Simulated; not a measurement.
Take CaF₂ in the fluorite structure (space group Fm-3m, No. 225; a = 5.421 Å) as the base.

The change: cell and atoms relaxed at a pressure of 5 GPa.

Levels (PAW): PBEsol (420 eV, spin-orbit coupling left out); r2SCAN (500 eV, spin-orbit coupling left out); HSE06 (420 eV, no spin-orbit coupling).

At the geometry relaxed with PBEsol, these levels gave the following band gaps, in shuffled order: (a) 8.41 eV, (b) 7.55 eV, (c) 9.85 eV.

Q: Match each gap to its level.

A: (a) r2SCAN; (b) PBEsol; (c) HSE06.

Single points use the geometry relaxed with PBEsol. The hybrid gap comes from the SCF mesh plus the semilocal run's edge points and a few special points and is an upper bound. Load acts through the strain it causes; cell and atoms are relaxed under it. No phonon test of stability was made. Competing high-pressure phases were not computed.
